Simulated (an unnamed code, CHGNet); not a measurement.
For ReB2 (P6₃/mmc, No. 194), the machine-learned potential CHGNet 0.3.0 (trained on PBE and PBE+U data) gives:

```
Item                              Value
------------------------------  -------
equilibrium lattice constant a  2.922 Å
lattice parameter c             7.482 Å
```

What does r²SCAN+rVV10 (unnamed code, plane waves, PAW) give for the same quantities?


- lattice constant a: 2.897 Å (drops by 0.9 %)
- lattice parameter c: 7.458 Å (decreases by 0.3 %)

Changes are worked out from the printed values.

Unless a cell is named, each level is at its own relaxed cell (CHGNet 0.3.0 9.22, r²SCAN+rVV10 9.03 Å³/atom).

Levels without +SOC leave out spin–orbit coupling, which shifts energies and cells of such heavy elements.

The unnamed code's density-functional and Hartree–Fock values are scalar-relativistic unless marked +SOC, with PAW data made under PBE.
